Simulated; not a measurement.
# Pressure series in GeTe

The parent structure is GeTe (space group R3m, No. 160; a = 4.187 Å, c = 11.060 Å (hexagonal axes); layered).

Cell and atoms are relaxed at each pressure.

Calculations: DFT with r2SCAN, PAW potentials and a 500 eV plane-wave cutoff, scalar-relativistic without spin-orbit coupling.

Problem. Only one of these keeps a band gap. Which?
A) pressure 30 GPa
B) pressure 15 GPa
C) pressure 7 GPa
D) pressure 100 GPa

Solution. C, pressure 7 GPa. Computed: pressure 15 GPa: zero; pressure 30 GPa: zero; pressure 100 GPa: zero; pressure 7 GPa: 0.18 eV

A case with no gap was solved on a k-mesh chosen for an insulator, which is coarse for it. With Te present, leaving out spin-orbit coupling can change the band edges. Load acts through the strain it causes; cell and atoms are relaxed under it. Whether these cells are dynamically stable was not tested. Competing high-pressure phases were not computed. The final runs are not spin-polarised. Along this pressure series the structure jumps between pressure 7 GPa and pressure 15 GPa; cells beyond that are another form of it. No dispersion term is included, though the crystal is made of layers, chains or molecules, so its spacings can come out too wide. A zero or small gap of GeTe under pressure 7 GPa can be the functional's error rather than a property of the material.
